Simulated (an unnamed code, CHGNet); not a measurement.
For TaSi2 (model structure, started from the AlB2 type, P6/mmm, No. 191, 3 atoms in the cell), the machine-learned potential CHGNet-r²SCAN (trained on r²SCAN data) gives:

| Quantity | Value |
|---|---|
| lattice parameter a | 4.195 Å |
| lattice parameter c | 2.794 Å |

Task: What does r²SCAN+rVV10 (unnamed code, plane waves, PAW) give for the same quantities?

Result: 
- lattice constant a: 4.363 Å (goes up by 4.0 %)
- lattice parameter c: 2.624 Å (decreases by 6.1 %)

Changes are worked out from the printed values.

Unless a cell is named, each level is at its own relaxed cell (CHGNet-r²SCAN 14.19, r²SCAN+rVV10 14.42 Å³/atom).

Levels without +SOC leave out spin–orbit coupling, which shifts energies and cells of such heavy elements.

Caveats: the cell has another shape than the first-principles one, perhaps another minimum in the same group (CHGNet-r²SCAN); the cell moved over 20 % in volume from its start (both levels). The unnamed code's density-functional and Hartree–Fock values are scalar-relativistic unless marked +SOC, with PAW data made under PBE.

A model structure was made by putting elements into a prototype or built by hand; it is no filed structure, need not be a known phase, and can be a saddle point held by its symmetry.
